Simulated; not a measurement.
Base system: Mg$_{2}$Ge in the anti-fluorite structure (space group Fm-3m, No. 225; a = 6.4212 Å). Axes: x, y, z lie along the cube axes.

Calculations: PBE (PAW, scalar-relativistic without spin-orbit coupling).

A first run, uniaxial strain ε_xx = −0.52 %, gives secant values C11 ≈ 110 GPa and C12 ≈ 22 GPa from its stress. A second run applies isotropic strain +1.44 %.

Task: What does linear elasticity predict for the bulk modulus −ΔP/(ΔV/V₀) in the second run, and what does the run give?

Result: Linear elasticity: (C11 + 2 C12)/3 = 51 GPa. The run gives 44 GPa; any difference comes from nonlinear terms at these strains and numerical noise.

No phonon test of stability was made.
